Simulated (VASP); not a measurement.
SnO2: band gap against strain

SnO2 (rutile, P4_2/mnm, 12.142 Å³/atom and stress up to 0.21 GPa in the relaxed cell, c along z) under an equal strain ε along all three axes. r2SCAN in VASP (plane waves, PAW), 600 eV, 8×8×10 Γ-centred mesh, Gaussian smearing 0.05 eV; ions are relaxed, or left where forces stay under 0.02 eV/Å, within the symmetry of each cell. Gaps are the smallest on the run's k-mesh, which can miss an edge that lies off it, without spin-orbit coupling; in all rows the valence edge lies at Γ and the conduction edge at Γ.

Here s stands for strain and Eg for gap.

| strain (%) | gap (eV) |
|---|---|
| -3.00 | ? |
| -1.50 | 2.278 |
| -1.00 | 2.092 |
| -0.50 | 1.911 |
| 0.00 | 1.735 |

Question: Fit Eg against s with a straight line, and predict the withheld value at s = -3.00.

Answer: Means: s -0.75000, Eg 2.0040. About the means, the sum of products is -0.45250 and the sum of squares of s is 1.2500; the slope is their ratio. Least squares gives Eg = 1.7325 - 0.36200·s. Residuals (row less fit): 0.0025, -0.0025, -0.0025, 0.0025; standard error 0.0035 (degrees of freedom: 2). Over these rows the gap moves by -36.2 ± 0.3 eV per unit strain, or -12.1 eV per unit of ln V. At the withheld row, Eg = 1.7325 - 0.36200 × (-3.0) = 2.8185 eV. The calculation gives 2.861 eV, 0.0425 eV above the prediction (3.8 % of the range of Eg in the table). The row lies outside the fitted rows, so this is an extrapolation. From the scatter of the fitted rows alone, a prediction at this place has a standard error of 0.0081 eV, so the miss is 5.2 times that.

A polynomial of degree 2 through the 5 other runs of the series gives 2.861 there, so most of the miss is curvature that the fit leaves out. Other structures, which can take over under pressure, weren't tried. Spin-orbit coupling is left out, which can shift this property for SnO2. Rows are the converged runs of the series near zero and its far end, less any whose ions stayed unrelaxed beside relaxed ones; series whose fitted rows scatter by over a few per cent of the range, as at a crossing or softening among them, aren't shown in this form. Most that stay on the fit to the last digits aren't either.
